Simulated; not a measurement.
Start from BeS in the zinc blende structure (space group F-43m, No. 216; a = 4.8761 Å). Axes: x, y, z lie along the cube axes.

Calculations: PBE/PAW, no spin-orbit coupling.

Base values:

The pressure comes out as 0.00 GPa, the band gap is 3.15 eV and the volume per atom comes out as 14.49 Å³.

Modification: biaxial strain −2.08 %, plane normal [111], relaxed out of plane (Cartesian); in-plane vectors clamped, the third vector and the atoms free.

Question: How does this affect the pressure?

Answer: The pressure (mean of the normal stresses, compression positive) goes from zero to 3.41 GPa.

Question: Estimate the effect on the band gap.

Answer: The band gap shrinks by 0.171 eV (3.15 eV → 2.97 eV).

Question: What does the calculation give for the volume per atom after the change?

Answer: The volume per atom decreases by 0.486 Å³ (14.49 Å³ → 14.01 Å³).

Whether these cells are dynamically stable was not tested.
